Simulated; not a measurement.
AlAs under load (space group I-4m2), PBE with spin-orbit coupling, rigid bands. Condition of this run: uniaxial stress along [001] of 6 GPa (compression positive) (the target of the relaxation). Band gap 0.38 eV, N_c = 1.36e19 cm⁻³ and N_v = 4.46e18 cm⁻³ at 300 K, conductivity masses along z (a = (0.00, 2.98, 2.47) Å; b = (2.98, 0.00, 2.47) Å; c = (2.98, 2.98, 0.00) Å) of 1.09 mₑ (electrons) and 0.156 mₑ (holes). Take k_BT = 0.02585 eV.

### Question
Find the intrinsic carrier density and the intrinsic Fermi level.

### Answer
n_i = √(N_c N_v) exp(−E_g/2k_BT) = 7.79e18 × exp(−7.35) = 5.0e15 cm⁻³. The level lies (k_BT/2) ln(N_v/N_c) = -14 meV from mid-gap (positive towards the conduction band). Each 0.1 eV added to the gap lowers n_i by a factor of 6.9.

### Question
What thermal injection velocity √(2k_BT/πm) limits a ballistic channel along the direction named?

### Answer
5.15e6 cm/s for electrons and 1.36e7 cm/s for holes, a ratio of √(m_h/m_e) = 0.378, for dilute carriers.

### Question
A film of it is 5 nm thick, with its normal along the direction named. Estimate the confinement energies in an infinite well.

### Answer
ħ²π²/(2m t²) = 0.376 eV·nm²/(m/mₑ × t²) gives 13.8 meV for electrons and 96.4 meV for holes, so the gap would widen to about 0.49 eV. Finite barriers and nonparabolic bands lower this, and with several valleys or bands the heaviest mass along the normal sets the lowest level, not this average.

Rigid bands with the computed gap; masses take one relaxation time for all states. Geometry: cell and atoms relaxed with PBEsol.
